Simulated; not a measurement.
Consider the following.

Host crystal: alpha quartz, with a band gap (PBE, scalar-relativistic without spin-orbit coupling).

End structure of the (0001) surface of alpha quartz (every outer O closed by H; a constructed slab, bottom: O):

```yaml
crystal:
  lattice:
    - [5.02113, 0.00000, 0.00000]
    - [-2.51056, 4.34842, 0.00000]
    - [0.00000, 0.00000, 30.50000]
  atoms:
    - { symbol: O, position: [0.61978, 0.80781, 0.34787] }
    - { symbol: O, position: [0.35598, 0.17901, 0.35243] }
    - { symbol: Si, position: [0.46640, 0.49762, 0.37938] }
    - { symbol: O, position: [0.14321, 0.45364, 0.39834] }
    - { symbol: O, position: [0.70545, 0.56648, 0.41985] }
    - { symbol: Si, position: [0.98202, 0.52325, 0.43960] }
    - { symbol: O, position: [0.23799, 0.83134, 0.46449] }
    - { symbol: O, position: [0.83354, 0.24073, 0.47464] }
    - { symbol: Si, position: [0.51825, 0.99671, 0.49943] }
    - { symbol: O, position: [0.59638, 0.75313, 0.52312] }
    - { symbol: O, position: [0.40736, 0.16117, 0.53529] }
    - { symbol: Si, position: [0.45734, 0.47324, 0.55857] }
    - { symbol: O, position: [0.13551, 0.43402, 0.57679] }
    - { symbol: O, position: [0.68606, 0.54692, 0.60020] }
    - { symbol: Si, position: [0.96924, 0.50392, 0.61773] }
    - { symbol: O, position: [0.18143, 0.82514, 0.64386] }
    - { symbol: O, position: [0.81613, 0.19306, 0.64910] }
    - { symbol: H, position: [0.84452, 0.91680, 0.34590] }
    - { symbol: H, position: [0.47675, 0.07390, 0.34935] }
    - { symbol: H, position: [0.40722, 0.92781, 0.64697] }
    - { symbol: H, position: [0.93247, 0.08431, 0.65033] }
```

Slab: 21 atoms, 9.4 Å thick at the start with caps and adatoms (thin: gaps and levels are the slab's own); k 5x5x1, smearing 0.01 eV, dipole-corrected; 10 atoms held, the rest relaxed; no symmetry held; no spin, no spin-orbit, no U.

Q: What gap of the slab on its k-mesh does the program with PBE with D3(BJ) dispersion give?

A: 5.55 eV

Q: What highest filled level below the top vacuum level does PBE with D3(BJ) dispersion give?

A: 7.95 eV
